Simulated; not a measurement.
```xyz
4
Lattice="4.0777 0.0000 0.0000 0.0000 4.0777 0.0000 0.0000 0.0000 5.4827" Properties=species:S:1:pos:R:3 pbc="T T T"
Si     0.0000     0.0000     0.0045
Si     2.0388     0.0000     1.3049
Ge     2.0388     2.0388     2.6735
Ge     0.0000     2.0388     4.1185
```

Level of theory: PBE (plane waves to 420 eV, PAW). Scalar-relativistic, without spin–orbit coupling; PBE gaps are too small against experiment. Its k-point mesh 8×8×6, Fermi–Dirac width 0.01 eV.

**Question.** This cell holds two materials in layers. Name them, and give its gap.

**Answer.** A (001) superlattice of 1 double layers of Si and 1 of Ge (both in the diamond type), in-plane lattice that of Ge; the cell holds Si2Ge2.
| Item | Result |
|---|---|
| strain of bulk Si held on this lattice, in plane and along the normal | +5.42 %, then -4.19 % |
| PBE gap of the superlattice over the mesh points alone (band edges between them could make it smaller) | 0.13 eV |
